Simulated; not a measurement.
We consider rock-salt ZnO (high-pressure phase), described by PBE-D3(BJ) (plane waves, PAW).

Numerical settings: plane-wave cutoff 520 eV, 14×14×14 k mesh, Fermi–Dirac smearing 0.01 eV, scalar-relativistic PAW data made under PBE.

Pressure at four volumes; x = ln(V/9.889 Å³). One pressure is withheld.

```
V (Å³/atom)        x  P (GPa)
-----------  -------  -------
9.296        -0.0618        ?
9.493        -0.0409     7.88
9.889         0.0000     0.00
10.482        0.0582    -8.99
```

### Question
Pass a parabola P(x) through the three rows shown, estimate the bulk modulus and its pressure derivative near zero pressure, and predict the withheld pressure.

### Answer
Slopes between the rows: (0.00 − (7.88))/(0.0000 − (-0.0409)) = -192.67 and (-8.99 − (0.00))/(0.0582 − (0.0000)) = -154.47 GPa. Their difference over the span 0.0991 is c = 38.20/0.0991 = 385.5 GPa, so P(x) = 7.88 + (-192.67)(x − (-0.0409)) + 385.5 (x − (-0.0409))(x − (0.0000)). At the middle row B = −dP/dx = −[-192.67 + 385.5 × 0.0409] = 176.9 GPa, and B′ = dB/dP = 2c/B = 4.4. At x = -0.0618 the parabola gives 12.40 GPa; the run gives 12.53 GPa. The Birch–Murnaghan fit to the energies at all volumes has B0 = 176 GPa and B′ = 4.5.

Note: the relaxation could not lower the start's symmetry, so the cell can be a saddle point above a distorted one.

The program is a code for electronic structure.
